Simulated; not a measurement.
A set of related cells and their band gap.

Cell A: Si (diamond, Fd-3m), 64 atoms in the cell, the relaxed perfect crystal repeated, atoms not moved again, k-point mesh 2×2×2 on the run's own vectors.

Cell B: Si3Ge (P1), 64 atoms in the cell; this is a structure built by hand that this text hasn't matched to a measured one, k-point mesh 3×3×3 on the run's own vectors.
```xyz
64
Lattice="11.0676 0.0016 0.0000 0.0016 11.0666 0.0012 0.0000 0.0012 11.0666" Properties=species:S:1:pos:R:3 pbc="T T T"
Si     1.3727     1.3938     1.3900
Si     0.0248     0.0144    11.0569
Si     4.1433     4.1099     1.3901
Si     2.7345     2.7915     0.0275
Si     4.1368     1.3757     4.1498
Si     2.7243     0.0269     2.7932
Si     1.3642     4.1256     4.1673
Si    -0.0025     2.7629     2.7638
Si     1.4138     1.3545     6.8851
Si     0.0275     0.0175     5.5013
Si     4.1275     4.1575     6.9216
Si     2.7725     2.7629     5.5362
Ge     4.1099     1.4202     9.6517
Si     2.7475    11.0385     8.2659
Si     1.4078     4.1847     9.7112
Ge     0.0413     2.7389     8.3245
Si     1.3616     6.9282     1.3676
Si     0.0110     5.5322     0.0057
Ge     4.0928     9.6794     1.3969
Si     2.7244     8.2851    11.0360
Si     4.1345     6.9130     4.1965
Ge     2.7585     5.5266     2.7711
Si     1.3912     9.6846     4.1564
Si     0.0350     8.2983     2.7866
Si     1.3939     6.9174     6.9216
Si     0.0355     5.5644     5.5138
Si     4.1322     9.6844     6.9034
Si     2.7591     8.3063     5.5438
Si     4.1132     6.9325     9.6565
Si     2.7603     5.5357     8.2958
Si     1.3800     9.6876     9.6705
Si     0.0280     8.2778     8.3205
Si     6.9466     1.4147     1.4215
Ge     5.5542     0.0310     0.0210
Si     9.7211     4.1282     1.3550
Si     8.3116     2.7580     0.0136
Si     9.7007     1.3836     4.1367
Si     8.2936     0.0318     2.7950
Ge     6.8824     4.1308     4.1540
Si     5.5026     2.7328     2.7529
Ge     6.9124     1.3825     6.9143
Si     5.5070    11.0478     5.5213
Ge     9.7041     4.1523     6.8736
Si     8.3204     2.7393     5.5002
Si     9.6780     1.3663     9.7175
Si     8.3285     0.0151     8.3181
Si     6.9198     4.1085     9.6958
Si     5.5269     2.8154     8.2850
Si     6.9432     6.9253     1.3602
Ge     5.5216     5.5284    11.0604
Ge     9.6916     9.6917     1.3979
Si     8.3256     8.2670    11.0658
Si     9.7263     6.9479     4.1607
Ge     8.3441     5.5465     2.7463
Si     6.9394     9.7191     4.1695
Ge     5.5592     8.2824     2.8017
Ge     6.8801     6.9432     6.8908
Si     5.4757     5.5224     5.5437
Ge     9.7123     9.6896     6.9161
Si     8.3134     8.3185     5.4982
Si     9.7259     6.9252     9.7137
Ge     8.3036     5.5406     8.3388
Ge     6.9388     9.6525     9.6621
Si     5.4735     8.3143     8.2872
```

Plane-wave PAW calculations with the program, its default PAW set, cutoff 420 eV, 500 eV for r2SCAN. The structures are at rest with PBE; other levels are single points on them. HSE06 runs on a 2×2×2 k-point mesh for both cells, which gives B's PBE gap of the finer mesh within 0.03 eV. Neutral cells; Fermi-Dirac smearing of at most 0.05 eV in the solids, energies taken to zero width. The lattices are those relaxed with PBE, so at other levels the solids can be strained, which adds to the spread. Larger cells are relaxed from a start prepared with the learned potential CHGNet, on a coarser mesh till forces fall under 0.03 eV/Å, which some starts already meet. No structure search was made; lower ones may exist. Spin-orbit coupling is left out. A dispersion term ran beside these levels; it doesn't touch the electrons. Gaps are highest filled to lowest empty Kohn-Sham level on the run's k-point mesh, states of defects and surfaces included; edges off the mesh make the true gap smaller, and under 0.08 eV counts as none; a gap is called direct where the least direct separation is within 0.02 eV of it.

Q: Predict the band gap (eV) of each cell with HSE06.

A: 
```json
[
 {"system": "A", "HSE06": "1.21"},
 {"system": "B", "HSE06": "1.11"}
]
```

With HSE06 the value of A exceeds that of B by 0.1 eV.

Q: Does the picture change with the functional?

A: 
```csv
system,PBE,r2SCAN
A,0.65,0.83
B,0.57,0.76
```

With PBE the value of A exceeds that of B by 0.08 eV. With r2SCAN the value of A exceeds that of B by 0.07 eV. Part of these two differences comes from the meshes: silicon's conduction-band minimum lies between Γ and X, and A's coarser mesh misses it by more than B's, which widens A's gap. The order is the same with HSE06, where both cells have the same mesh.
